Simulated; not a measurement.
The reference is KTaO$_{3}$ in the cubic perovskite structure (space group Pm-3m, No. 221; a = 4.024 Å). Axes: x, y, z lie along the cube axes.

Level of theory: PBE/PAW, scalar-relativistic without spin-orbit coupling.

Base values:

| Item | Result |
|---|---|
| Band gap | 2.16 eV |
| Smallest direct gap | 2.78 eV |
| Pressure | 0.01 GPa |

The change: a pure shear with ε_xy = ε_yx = 0.0167, atoms relaxed at fixed cell.

Task: What does the calculation give for the band gap after the change?

Result: The band gap falls by 0.065 eV to 2.10 eV.

Task: What happens to the energy relative to the base?

Result: The energy rises by 4.5 meV/atom.

Task: Estimate the effect on the smallest direct gap.

Result: The smallest direct gap shrinks by 0.13 eV (2.78 eV → 2.65 eV).

Task: Estimate the effect on the pressure.

Result: The pressure (mean of the normal stresses, compression positive) is nearly the same (0.01 GPa against 0.05 GPa).

Spin-orbit coupling, missing from the scalar runs, can matter with Ta. The cells carry an imposed strain or load. Whether these cells are dynamically stable was not tested.
